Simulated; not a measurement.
Defect: O vacancy in rhombohedral LaAlO3, charge state +2. The step: a nearby O atom hops onto the vacant site; the atom moves 2.32 Å along (0.11, -0.18, -0.14) of the unit cell; the moving atom starts with neighbours Al at 1.88, Al at 2.00 Å and ends with Al at 1.88, Al at 2.02 Å. A PBE band (plane-wave PAW, the Γ point alone, 120 host sites, 154 SCF runs with any check of the saddle's order, static, no finite-size correction) gives a forward barrier of 0.44 eV. The check of the saddle point's order was inconclusive. The charge state is imposed; whether it is stable for some Fermi level was not computed. Forms of the defect that were not tried may lie lower.

Single points at the band's start and saddle point can refine it. Rough cost of one point, in units of the band's mean SCF on the same machine:

```csv
Level,Cost of one point
"PBE, a 2×2×2 k-point mesh shifted by half a step along c",about 9
"r2SCAN at 500 eV, the Γ point alone",about 2
```

### Question
Which of these move the barrier by more than 0.1 eV, and how far does each move it?

### Answer
Not one does. PBE, a 2×2×2 k-point mesh shifted by half a step along c: +0.06 eV; r2SCAN at 500 eV, the Γ point alone: +0.01 eV. Each functional is compared with PBE at the same k-points.

The program is a quantum-chemistry and plane-wave code.
